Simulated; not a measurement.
**Variants of one calculation on BN (P6_3mc, 4 atoms in the cell)**

```
BN
1.0
    2.59761     0.00000     0.00000
   -1.29881     2.24960     0.00000
    0.00000     0.00000     4.29913
B N
2 2
Direct
  0.66667   0.33333   0.99972
  0.33333   0.66667   0.49972
  0.66667   0.33333   0.62528
  0.33333   0.66667   0.12528
```

Base run A: HSE06, self-consistent single point.

Its settings: basis.ecutwfc = 420 eV; kpoints.mp_grid.grid = 10 10 5; hamiltonian.xc = hse06; hamiltonian.pseudopotentials = {kind: paw}, with the files named one by one; scf.occupations.method = fixed.

The starting cell comes from a database of computed structures (which also holds hypothetical and non-ambient phases and stackings), without a prior relaxation at this level. Its lattice was rescaled by a random factor within 2.5 % of one. In the base run, with a pressure of about -26 GPa the cell is away from its equilibrium volume at this level. The program's pressure includes its estimate of the finite-basis (Pulay) stress. A gap is left out here, as mesh or smearing make it unsure.

ΔF is the free energy per atom less that of run A. A dash stands where there is no value to compare (another energy zero or no entropy term, no result, no spin, no clean gap, or a mesh too coarse for one). Total energies depend on the potentials, the functional and any Hubbard or dispersion term, so they are compared only between runs that share all of them.

Run A gave: pressure (GPa) -26.28; largest force (eV/Å) 0.073.

Runs:
- B: hamiltonian.xc: hse06 → pbe [PBE]
- C: hamiltonian.xc: hse06 → pbe0 [PBE0]
- D: scf.convergence.dr2_threshold: default (1e-07 eV) → 0.001 eV
- E: scf.mixing.algorithm: default (the program chose MSR1) → broyden; scf.mixing.beta: default → 0.2
- F: scf.mixing.preconditioner: default (the program chose none) → kerker; scf.mixing.q_tf: default → 3
- G: scf.mixing.algorithm: default (the program chose MSR1) → anderson
- H: basis.precision: default → f64

What does run B change against A?

The pressure goes from -26.28 to -17.24 GPa and the largest force goes from 0.073 to 0.054 eV/Å.

```tsv
run	ΔF (meV/atom)	pressure (GPa)	largest force (eV/Å)
A	0.00	-26.28	0.073
B	–	-17.24	0.054
C	–	-26.22	0.073
D	0.00	-26.28	0.073
E	0.00	-26.28	0.073
F	0.00	-26.28	0.073
G	0.00	-26.28	0.073
H	0.00	-26.28	0.073
```

Keys are those of the program.
